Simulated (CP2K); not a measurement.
## Refining one setting for CaC2 (R-3m, 3 atoms in the cell)

```
CELL_PARAMETERS angstrom
      4.47185     0.00000     0.00000
      2.83630     3.45728     0.00000
      2.83630     1.34178     3.18629
ATOMIC_POSITIONS crystal
  Ca 0.00000 0.00000 0.00000
  C  0.55291 0.55291 0.55291
  C  0.44709 0.44709 0.44709
```

Level of theory: PBEsol, GPW, DZVP-MOLOPT-SR-GTH basis, GTH-PBE potentials (GTH_POTENTIALS) in CP2K 2026.2.

The starting cell comes from a database of computed structures (which also holds hypothetical and non-ambient phases and stackings), without a prior relaxation at this level. Its lattice was rescaled by a random factor within 2.5 % of one. Values carry the incompleteness of an atom-centred basis. The potentials were made for another functional than the one used. In the base run, forces exceed 1 eV/Å. The base run's mesh is 7 7 7, and its gap is not converged: the even meshes give a smaller one, which settles at 2.358 eV, while the odd meshes shown all lie above it.

Held fixed: CUTOFF = 500 Ry; REL_CUTOFF = 60 Ry; XC_FUNCTIONAL = PBE:PBESOL; Ca/BASIS_SET = DZVP-MOLOPT-SR-GTH; Ca/POTENTIAL = GTH-PBE-q10; C/BASIS_SET = DZVP-MOLOPT-SR-GTH; C/POTENTIAL = GTH-PBE-q4; METHOD = GPW; EPS_DEFAULT = 1e-10; NGRIDS = 5; SCF_GUESS = ATOMIC; EPS_SCF = 1e-06; MAX_SCF = 100; ADDED_MOS = 4; MIXING/METHOD = BROYDEN_MIXING; MIXING/ALPHA = 0.4; MIXING/NBUFFER = 10; MIXING/BETA = 1 1/bohr. Moved along with it: GAMMA_CENTERED, which is T for the even meshes and unset for the others. So the even meshes hold Γ and points on the zone boundary, which plain even Monkhorst-Pack meshes miss.

ΔF is the free energy per atom less that of the last row (MONKHORST-PACK 16 16 16).

| KPOINTS/SCHEME | ΔF (meV/atom) | pressure (GPa) | largest force (eV/Å) | gap on the mesh (eV) | k-points | iterations |
|---|---|---|---|---|---|---|
| default | 1114.9 | 21.27 | 2.609 | 2.657 | 1 | 15 |
| MONKHORST-PACK 2 2 2 | 59.5 | 3.87 | 1.965 | 2.291 | 8 | 12 |
| MONKHORST-PACK 3 3 3 | 3.9 | 2.57 | 2.133 | 3.345 | 14 | 12 |
| MONKHORST-PACK 4 4 4 | 0.52 | 2.51 | 2.162 | 2.356 | 36 | 12 |
| MONKHORST-PACK 5 5 5 | 0.07 | 2.49 | 2.167 | 2.760 | 63 | 12 |
| MONKHORST-PACK 6 6 6 | 0.01 | 2.49 | 2.167 | 2.358 | 112 | 12 |
| MONKHORST-PACK 7 7 7 | 0.00 | 2.49 | 2.167 | 2.571 | 172 | 12 |
| MONKHORST-PACK 8 8 8 | 0.00 | 2.49 | 2.167 | 2.358 | 260 | 12 |
| MONKHORST-PACK 10 10 10 | 0.00 | 2.49 | 2.167 | 2.358 | 504 | 12 |
| MONKHORST-PACK 11 11 11 | 0.00 | 2.49 | 2.167 | 2.446 | 666 | 12 |
| MONKHORST-PACK 14 14 14 | 0.00 | 2.49 | 2.167 | 2.358 | 1376 | 12 |
| MONKHORST-PACK 16 16 16 | 0.00 | 2.49 | 2.167 | 2.358 | 2052 | 12 |

Pressure within 0.1 GPa of the last row: from KPOINTS/SCHEME = MONKHORST-PACK 3 3 3 on; the one before it is off by 1.4 GPa. The value it settles on is 2.49 GPa at this level of theory and with the other settings as held.

Gaps are taken between levels on the mesh.
